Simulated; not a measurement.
Subject: the formation energy of Ga2PN (chalcopyrite, I-42d) from the elements. Reaction: P (black phosphorus) + 2 Ga (Cmce) + 1/2 N2 (gas) → Ga2PN (chalcopyrite). Negative: the products are lower in energy. The value is per atom of the solid.

Ga2PN (chalcopyrite, I-42d), 8 atoms in the cell; this is a cell whose start was taken from, or built on, an entry of a structure database, and that this text hasn't matched to a measured one, k-point mesh 8×8×8 on the run's own vectors.
```yaml
crystal:
  lattice:
    - [5.00258, 0.00000, 0.00000]
    - [0.00000, 5.00258, 0.00000]
    - [-2.50129, -2.50129, 4.90599]
  atoms:
    - { symbol: P, position: [0.00000, 0.00000, 0.00000] }
    - { symbol: P, position: [0.25000, 0.75000, 0.50000] }
    - { symbol: N, position: [0.75000, 0.25000, 0.50000] }
    - { symbol: N, position: [0.50000, 0.50000, 0.00000] }
    - { symbol: Ga, position: [0.12500, 0.18303, 0.75000] }
    - { symbol: Ga, position: [0.43303, 0.87500, 0.25000] }
    - { symbol: Ga, position: [0.62500, 0.56697, 0.75000] }
    - { symbol: Ga, position: [0.81697, 0.37500, 0.25000] }
```

P (black phosphorus, Cmce), 4 atoms in the cell, k-point mesh 10×8×10 on the run's own vectors. Conventional cell: a = 3.323 Å, b = 10.191 Å, c = 4.158 Å, α = β = γ = 90.00°.

Ga (Cmce), 4 atoms in the cell, k-point mesh 16×16×14 on the run's own vectors. Conventional cell: a = 4.5127 Å, b = 7.6302 Å, c = 4.5069 Å, α = 90.00°, β = 90.00°, γ = 90.00°.

An isolated N2 molecule (singlet) in a box of 11 × 11 × 13 Å.

All numbers come from an electronic-structure code, plane waves with PAW, its PAW set soft_1, cutoff 420 eV, 500 eV for r2SCAN. The structures are at rest with PBE+D3(BJ); other levels are single points on them. HSE06 runs on coarser k-point meshes, mended by the PBE difference between the two meshes. Some cells are metallic or hold partly filled levels, where a hybrid on a coarse mesh is less sure. Neutral cells; Fermi-Dirac smearing of at most 0.10 eV in the solids, energies taken to zero width. The lattices are those relaxed with PBE+D3(BJ), so at other levels the solids can be strained, which adds to the spread. A dispersion term (D3(BJ), or D4 for r2SCAN) was computed beside these levels and is taken off wherever the name lacks it. Space groups of crystals are read within 0.01 Å. Nuclei at rest; no vibrational terms. The structures are the rest points that the relaxations reached, not proven lowest.

Task: Give the value at the level r2SCAN+D4.

Result: -0.47 eV/atom, for P (black phosphorus) + 2 Ga (Cmce) + 1/2 N2 (gas) → Ga2PN (chalcopyrite).

Task: How does the value move with the functional?

Result: 
| Level | value (eV/atom) | less r2SCAN+D4 |
|---|---|---|
| PBE+D3(BJ) | -0.35 | 0.12 |
| r2SCAN | -0.45 | 0.02 |
| HSE06 | -0.39 | 0.08 |

The levels shown span 0.12 eV/atom, from r2SCAN+D4 (-0.47) to PBE+D3(BJ) (-0.35).
